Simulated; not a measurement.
Unnamed-code run on metallic 1T-type MoS2 (octahedrally coordinated Mo, not the semiconducting trigonal-prismatic 3R phase; R3m with one atom displaced, 3 atoms in the cell): self-consistent single point.

Computed with PBEsol, default PAW files made with PBE (plane waves; the unnamed code).

```xyz
3
Lattice="1.6029 0.9254 6.3570 -1.6029 0.9254 6.3570 0.0000 -1.8508 6.3570" Properties=species:S:1:pos:R:3 pbc="T T T"
Mo     0.0000     0.0000     0.0500
S      0.0000     0.0000     4.7458
S      0.0000     0.0000    14.3251
```

Reference input (self-consistent single point, DFT, PBEsol, plane waves, default PAW files made with PBE): basis.ecutwfc = 30.9 Ry; kpoints.mp_grid.grid = 12 12 12; hamiltonian.xc = pbesol; hamiltonian.pseudopotentials = {kind: paw} (the program's default PAW files); scf.occupations.method = fermi_dirac; scf.occupations.width = 0.0073 Ry. This run's input differs from it in these lines:

Unnamed-code input:
```diff
@@ -13,3 +13,3 @@
   mp_grid:
-    grid: [12, 12, 12]
+    grid: [9, 9, 9]
 hamiltonian:
@@ -21,3 +21,3 @@
     method: fermi_dirac
-    width: 0.0073 Ry
+    width: 0.0037 Ry
 output:
```

The program printed (abridged):

```
SCF iter   1: F=—  HF=-6669.255413 eV  |F-HF|=—  |Δ(HF+E_count)|=         —  Δρ=5.77e-3  dr2=1.33e-2  ethr=1.77e-3  ⟨swp⟩=5.9  Hψ=7827  notcnv=0
all-band conjugate gradients solve this SCF's bands
preconditioner: auto → LDOS
SCF iter   2: F=—  HF=-6669.253754 eV  |F-HF|=—  |Δ(HF+E_count)|=   1.66e-3  Δρ=2.26e-3  dr2=2.61e-3  ethr=5.12e-5  ⟨swp⟩=2.0  Hψ=3335  notcnv=0
SCF iter   3: F=—  HF=-6669.252736 eV  |F-HF|=—  |Δ(HF+E_count)|=   1.02e-3  Δρ=3.37e-4  dr2=1.33e-4  ethr=1.01e-5  ⟨swp⟩=2.0  Hψ=2347  notcnv=0
SCF iter   4: F=—  HF=-6669.252710 eV  |F-HF|=—  |Δ(HF+E_count)|=   2.58e-5  Δρ=1.13e-4  dr2=1.76e-5  ethr=5.10e-7  ⟨swp⟩=2.0  Hψ=2051  notcnv=0
SCF iter   5: F=—  HF=-6669.252678 eV  |F-HF|=—  |Δ(HF+E_count)|=   3.17e-5  Δρ=2.60e-5  dr2=3.33e-7  ethr=6.76e-8  ⟨swp⟩=2.0  Hψ=1897  notcnv=0
SCF iter   6: F=-6669.252678 eV  HF=-6669.252678 eV  |F-HF|=1.47e-8  |Δ(HF+E_count)|=   3.20e-8  Δρ=7.97e-6  dr2=4.23e-8  ethr=3.85e-10  ⟨swp⟩=6.0  Hψ=6994  notcnv=0
SCF 1 converged in 6 iterations: F = -6669.252678 eV  dr2 = 4.23e-8
Free energy (F): -6669.252678 eV
Internal energy: -6669.244333 eV  (E = F + TS)
E sigma→0 (E₀):  -6669.248506 eV
Entropy (-TS):   -0.008346 eV (-2.782 meV/atom)
Fermi energy:    10.038186 eV
--- Forces (eV/Å), atoms counted from 1 ---
  atom   1  Mo     0.00000000    -0.00000000    -0.92559381
  atom   2  S      0.00000000     0.00000000     1.18323854
  atom   3  S      0.00000000    -0.00000000    -0.25764373
--- Stress (GPa, compression-positive) ---
       -7.493691       0.000000       0.000000
        0.000000      -7.493691       0.000000
        0.000000       0.000000      -7.777241
  P = ⅓ Tr σ = -7.5882 GPa (-75.882 kbar)
  The stress holds the Pulay correction. Without it, at fixed plane waves, as pw.x and ABINIT print it: P = -7.5996 GPa
```

The run converged in 6 iterations. Against the reference run the free energy rises by 4.3 meV/atom, the pressure goes from -7.46 to -7.59 GPa and the largest force moves little (1.186 to 1.183 eV/Å).

The starting cell comes from a database of computed structures (which also holds hypothetical and non-ambient phases and stackings), without a prior relaxation at this level. Its lattice was rescaled by up to half a per cent. One atom was moved a little off its site on purpose. Spin polarisation is off. With a pressure of about -8 GPa the cell is away from its equilibrium volume at this level. Forces in this geometry exceed 1 eV/Å. The unnamed code's pressure includes its estimate of the finite-basis (Pulay) stress.
